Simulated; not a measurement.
The parent structure is CdS in the wurtzite structure (space group P6_3mc, No. 186; a = 4.197 Å, c = 6.830 Å). Axes: x lies along a and z along c of the hexagonal cell.

The values are results of PBE/PAW, no spin-orbit coupling, earlier PAW set, not measurements.

Strains are applied to the cell and any free atomic positions relax; under biaxial strain the out-of-plane vector relaxes too; under stress the whole cell relaxes.

One change was made to it. Results:

| quantity | base | after |
|---|---|---|
| band gap | 1.11 eV | 1.03 eV |
| valence-band top at Γ (three highest levels, from the VBM) | 0.00, 0.00, -0.04 eV | 0.00, -0.02, -0.14 eV |

Task: Name the change that was made.
(A) biaxial strain +2.80 %, plane normal [001], relaxed out of plane
(B) strain tensor (xx, yy, zz, yz, xz, xy) = (+0.15, +3.41, −1.46, −1.08, −0.35, +0.72) %
(C) uniaxial stress, 3 GPa tension along z

Result: B, strain tensor (xx, yy, zz, yz, xz, xy) = (+0.15, +3.41, −1.46, −1.08, −0.35, +0.72) %. For comparison, the valence-band top at Γ in the other runs: biaxial strain +2.80 %, plane normal [001], relaxed out of plane gives 0.00, -0.09, -0.09 eV; uniaxial stress, 3 GPa tension along z gives 0.00, 0.00, -0.25 eV.

Stability under load was not tested beyond the relaxation.
